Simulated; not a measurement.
## Point defect Be interstitial in zinc-blende InP

Method: PBE, PAW (plane waves to 420 eV). The supercell holds 64 host sites (2×2×2 repeats of the unit cell), with a 2×2×2 shifted k-point sampling for the final energies. Site at the start: void with 4P nearest. Charged cells carry a point-charge image correction with potential alignment at far atoms. Dielectric constants: PBE linear response of the host. Host gap at this level: 0.44 eV. These values are not converged in cell size to better than tenths of an eV. PBE underestimates the host's gap, which shifts levels and can delocalise carriers. Spin–orbit coupling is left out, which matters for these heavy elements. Each state is the lowest found from its start.

Formation energies E_f are given with the Fermi level at the valence-band maximum. Chemical conditions: In-rich (Δμ(Be) = -0.080 eV, bounded by BeP2 (C2/c); only phases computed here count, gases as isolated molecules at 0 K); P-rich (Δμ(Be) = -1.05 eV, bounded by BeP2 (C2/c); only phases computed here count, gases as isolated molecules at 0 K). Reference phases: Be: hcp Be.

The name describes the start; the neighbours show where the atoms ended.

Charges from +2 to 0 were run; one beyond them could lie lower near a band edge.

```csv
charge,moment (μB),largest move off a lattice site (Å),neighbours of the last Be atom of the defect at the end (Å),image correction with alignment (eV),"E_f, In-rich (eV)","E_f, P-rich (eV)"
+2,not spin-polarised,0.18,"P 2.40, P 2.40, P 2.40, P 2.41",0.48,0.74,1.71
+1†,1.0,0.19,"P 2.39, P 2.40, P 2.40, P 2.40",0.17,–,–
0†,not spin-polarised,0.20,"P 2.38, P 2.38, P 2.38, P 2.38",0.00,–,–
```

† Not settled in this cell, so no level or formation energy is given: charge +1: carriers not clearly localised, level within 0.1 eV of a band edge or past it; charge 0: carriers not clearly localised, level within 0.1 eV of a band edge or past it.

No other site or start that was run ended lower by more than 0.1 eV.
